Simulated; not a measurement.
Worked calculations on one periodic cell of hydrogenated amorphous carbon (C60H16): C60H16, 76 atoms, volume 636.2 Å³, made by a melt-quench on the CHGNet potential and relaxed with DFT. It is a model cell: composition and starting density were chosen by hand, and all elements were melted together. Cycles of charging were run to anneal it. All values below come from PBE-D3(BJ), scalar-relativistic without spin-orbit coupling (plane waves to 420 eV, PAW). Sampling: one k-point, as given with each set of energies; smearing width 0.05 eV and no spin polarisation for the neutral cell, 0.01 eV for the charged ones. Its volume was relaxed, its shape was free, and it stands at a mean pressure of 0.1 GPa with stress components up to 0.4 GPa; the relaxation ran on one k-point at (1/4, 1/4, 1/4). Its density went from a set 1.87 to 1.92 g/cm³. The cell is small and was quenched far faster than a real film, so it is one sample of the glass.

Four energies for an added electron at PBE on one k-point at (1/4, 1/4, 1/4) (charged cells in a uniform background, spin-polarised): neutral at the neutral geometry -15288.885 eV; charged at the neutral geometry -15282.660 eV; charged and relaxed -15282.728 eV; neutral at the charged geometry -15288.816 eV.

Q: Find the two relaxation energies and their sum, the reorganisation energy.

A: On charging: -15282.660 − (-15282.728) = 0.068 eV. On discharging: -15288.816 − (-15288.885) = 0.069 eV. The sum is 0.137 eV. The carrier's level spreads over 31 of the 76 atoms' worth and the sum is small, so the added electron isn't trapped on a few atoms here. A cell this small can't tell a band carrier from a state localised over some tens of atoms; larger cells would have to show whether the relaxation energy shrinks. PBE's self-interaction favours spread-out carriers, so a hybrid can localise more.

Four energies for a hole at PBE on one k-point at (1/4, 1/4, 1/4) (charged cells in a uniform background, spin-polarised): neutral at the neutral geometry -15288.885 eV; charged at the neutral geometry -15294.038 eV; charged and relaxed -15294.081 eV; neutral at the charged geometry -15288.840 eV.

Q: Find the two relaxation energies and their sum, the reorganisation energy.

A: On charging: -15294.038 − (-15294.081) = 0.043 eV. On discharging: -15288.840 − (-15288.885) = 0.045 eV. The sum is 0.088 eV. The carrier's level spreads over 27 of the 76 atoms' worth and the sum is small, so the hole isn't trapped on a few atoms here either. Whether it is a band carrier or localised over some tens of atoms again needs larger cells. PBE's self-interaction favours spread-out carriers, so a hybrid can localise more.
